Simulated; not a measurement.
Starting structure for a constructed model of the (100) surface of rock-salt TaC, top plane replaced by RuO (bottom of the slab: a bare face, its two planes held).

```
CELL_PARAMETERS angstrom
      3.16473     0.00000     0.00000
      0.00000     3.16473     0.00000
      0.00000     0.00000    27.00000
ATOMIC_POSITIONS crystal
  C  0.00000 0.00000 0.29657
  Ta 0.50000 0.50000 0.29657
  C  0.50000 0.50000 0.37946
  Ta 0.00000 0.00000 0.37946
  C  0.00000 0.00000 0.46234
  Ta 0.50000 0.50000 0.46234
  C  0.50000 0.50000 0.54522
  Ta 0.00000 0.00000 0.54522
  C  0.00000 0.00000 0.62810
  Ta 0.50000 0.50000 0.62810
  O  0.50000 0.50000 0.70343
  Ru 0.00000 0.00000 0.70343
```

Method: PBE (plane waves to 420 eV, PAW).

Model: 12-atom slab, 11.0 Å thick at the start, 12x12x1 mesh, Fermi-Dirac 0.1 eV, dipole correction, 4 atoms held, the rest relaxed; start symmetry kept, larger cells not searched; no spin, no spin-orbit, no U. Held atoms (counted from 1): 1, 2, 3, 4.

**Question.** Which atoms move most when this structure relaxes, how far, and what energy is gained?

**Answer.** the energy falls by 0.31 eV. It is one candidate, not shown to be the stable structure of the face. Moves over a fifth of the largest (Å, atoms counted from 1):

```json
[
 {"atom": "O11", "Δx": "0.00", "Δy": "0.00", "Δz": "0.18"},
 {"atom": "Ru12", "Δx": "0.00", "Δy": "0.00", "Δz": "-0.17"},
 {"atom": "C9", "Δx": "0.00", "Δy": "0.00", "Δz": "-0.09"},
 {"atom": "Ta10", "Δx": "0.00", "Δy": "0.00", "Δz": "0.05"}
]
```

Path of the relaxation:

```json
[
 {"step": "1", "E − E_final (eV)": "0.311", "largest force component (eV/Å)": "1.579"},
 {"step": "2", "E − E_final (eV)": "0.086", "largest force component (eV/Å)": "0.849"},
 {"step": "4", "E − E_final (eV)": "0.004", "largest force component (eV/Å)": "0.171"},
 {"step": "5", "E − E_final (eV)": "0.001", "largest force component (eV/Å)": "0.129"},
 {"step": "6", "E − E_final (eV)": "0.000", "largest force component (eV/Å)": "0.031"},
 {"step": "7", "E − E_final (eV)": "0.000", "largest force component (eV/Å)": "0.005"}
]
```
